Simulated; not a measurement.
Step 2 of the relaxation of Ti vacancy + Si on the Ti site in rock-salt TiN, charge 0: positions (Å) and forces (eV/Å). Computed with PBE, PAW (plane waves to 420 eV). 4×4×4 shifted k-points, no spin polarisation. The relaxation began from host sites. No random moves were made, so the site's symmetry is held.

```
63
Lattice="8.4938 0.0000 0.0000 0.0000 8.4938 0.0000 0.0000 0.0000 8.4938" Properties=species:S:1:pos:R:3:forces:R:3 pbc="T T T"
Si     0.0000     2.0793     2.0793    0.0000   -0.6464   -0.6464
Ti     2.1128    -0.0105     2.1069   -0.0749   -0.2449   -0.3577
Ti     2.1128     2.1069    -0.0105   -0.0749   -0.3577   -0.2449
N      0.0000     0.0458     2.1869    0.0000    1.4082    0.0824
N      0.0000     2.1869     0.0458    0.0000    0.0824    1.4082
N      2.1695     0.0027     0.0027    0.1101   -0.0334   -0.0334
N      2.0650     2.1223     2.1223   -1.2196    0.0448    0.0448
Ti     0.0000    -0.0202     4.2635    0.0000   -0.3720   -0.0545
Ti     0.0000     2.0968     6.3886    0.0000   -0.4890    0.4450
Ti     2.0986     0.0008     6.3966   -0.4251    0.0440    0.3859
Ti     2.1352     2.1210     4.2577    0.1700   -0.0350    0.2194
N      0.0000     0.0004     6.3386    0.0000    0.2170   -0.1604
N      0.0000     2.1162     4.1770    0.0000    0.0824   -1.1307
N      2.1208    -0.0039     4.2533    0.0242   -0.0015    0.0303
N      2.1186     2.1208     6.3725   -0.0543    0.0134    0.0016
Ti     0.0000     4.2635    -0.0202    0.0000   -0.0545   -0.3720
Ti     0.0000     6.3886     2.0968    0.0000    0.4450   -0.4890
Ti     2.1352     4.2577     2.1210    0.1700    0.2194   -0.0350
Ti     2.0986     6.3966     0.0008   -0.4251    0.3859    0.0440
N      0.0000     4.1770     2.1162    0.0000   -1.1307    0.0824
N      0.0000     6.3386     0.0004    0.0000   -0.1604    0.2170
N      2.1208     4.2533    -0.0039    0.0242    0.0303   -0.0015
N      2.1186     6.3725     2.1208   -0.0543    0.0016    0.0134
Ti     0.0000     4.2583     4.2583    0.0000    0.2626    0.2626
Ti     0.0000     6.3863     6.3863    0.0000    0.2876    0.2876
Ti     2.1188     4.2443     6.3694   -0.0906   -0.0354    0.0585
Ti     2.1188     6.3694     4.2443   -0.0906    0.0585   -0.0354
N      0.0000     4.2401     6.3709    0.0000   -0.0551    0.0326
N      0.0000     6.3709     4.2401    0.0000    0.0326   -0.0551
N      2.1249     4.2471     4.2471   -0.0346    0.0010    0.0010
N      2.1209     6.3711     6.3711    0.0493   -0.0178   -0.0178
Ti     4.2469     0.0049     0.0049    0.0000    0.0508    0.0508
Ti     4.2469     2.1244     2.1244    0.0000   -0.0646   -0.0646
Ti     6.3810    -0.0105     2.1069    0.0749   -0.2449   -0.3577
Ti     6.3810     2.1069    -0.0105    0.0749   -0.3577   -0.2449
N      4.2469     0.0047     2.1208    0.0000    0.0834   -0.0096
N      4.2469     2.1208     0.0047    0.0000   -0.0096    0.0834
N      6.3243     0.0027     0.0027   -0.1101   -0.0334   -0.0334
N      6.4288     2.1223     2.1223    1.2196    0.0448    0.0448
Ti     4.2469     0.0022     4.2475    0.0000    0.0373   -0.0196
Ti     4.2469     2.1224     6.3729    0.0000   -0.0256    0.0216
Ti     6.3952     0.0008     6.3966    0.4251    0.0440    0.3859
Ti     6.3586     2.1210     4.2577   -0.1700   -0.0350    0.2194
N      4.2469     0.0009     6.3774    0.0000    0.0023   -0.0293
N      4.2469     2.1230     4.2448    0.0000   -0.0400   -0.0845
N      6.3730    -0.0039     4.2533   -0.0242   -0.0015    0.0303
N      6.3752     2.1208     6.3725    0.0543    0.0134    0.0016
Ti     4.2469     4.2475     0.0022    0.0000   -0.0196    0.0373
Ti     4.2469     6.3729     2.1224    0.0000    0.0216   -0.0256
Ti     6.3586     4.2577     2.1210   -0.1700    0.2194   -0.0350
Ti     6.3952     6.3966     0.0008    0.4251    0.3859    0.0440
N      4.2469     4.2448     2.1230    0.0000   -0.0845   -0.0400
N      4.2469     6.3774     0.0009    0.0000   -0.0293    0.0023
N      6.3730     4.2533    -0.0039   -0.0242    0.0303   -0.0015
N      6.3752     6.3725     2.1208    0.0543    0.0016    0.0134
Ti     4.2469     4.2448     4.2448    0.0000   -0.0362   -0.0362
Ti     4.2469     6.3710     6.3710    0.0000    0.0254    0.0254
Ti     6.3750     4.2443     6.3694    0.0906   -0.0354    0.0585
Ti     6.3750     6.3694     4.2443    0.0906    0.0585   -0.0354
N      4.2469     4.2458     6.3708    0.0000    0.0085    0.0281
N      4.2469     6.3708     4.2458    0.0000    0.0281    0.0085
N      6.3689     4.2471     4.2471    0.0346    0.0010    0.0010
N      6.3729     6.3711     6.3711   -0.0493   -0.0178   -0.0178
```

The cell's energy here lies 0.55 eV above the relaxed end, reached after 9 steps.
